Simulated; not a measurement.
A computed series for CsCl: response to strain

Take CsCl in the CsCl type structure (space group Pm-3m, No. 221; a = 4.205 Å) as the base. Axes: x, y, z lie along the cube axes.

Strains are applied to the cell and any free atomic positions relax.

Computed with PBE, PAW, 420 eV (spin-orbit coupling left out).

Candidates:
(a) strain tensor (xx, yy, zz, yz, xz, xy) = (+0.24, +3.12, +0.24, −0.87, −1.16, +2.58) %
(b) strain tensor (xx, yy, zz, yz, xz, xy) = (−1.37, +0.27, +0.82, +0.97, −1.25, −0.89) %
(c) tensor shear ε_xz = +2.16 %

Base values:

| Item | Result |
|---|---|
| Band gap | 5.01 eV |

### Question
Order them by band gap, highest first.

### Answer
(c) tensor shear ε_xz = +2.16 % (5.00 eV), (b) strain tensor (xx, yy, zz, yz, xz, xy) = (−1.37, +0.27, +0.82, +0.97, −1.25, −0.89) % (4.98 eV), (a) strain tensor (xx, yy, zz, yz, xz, xy) = (+0.24, +3.12, +0.24, −0.87, −1.16, +2.58) % (4.83 eV)

Stability against distortions was not tested.
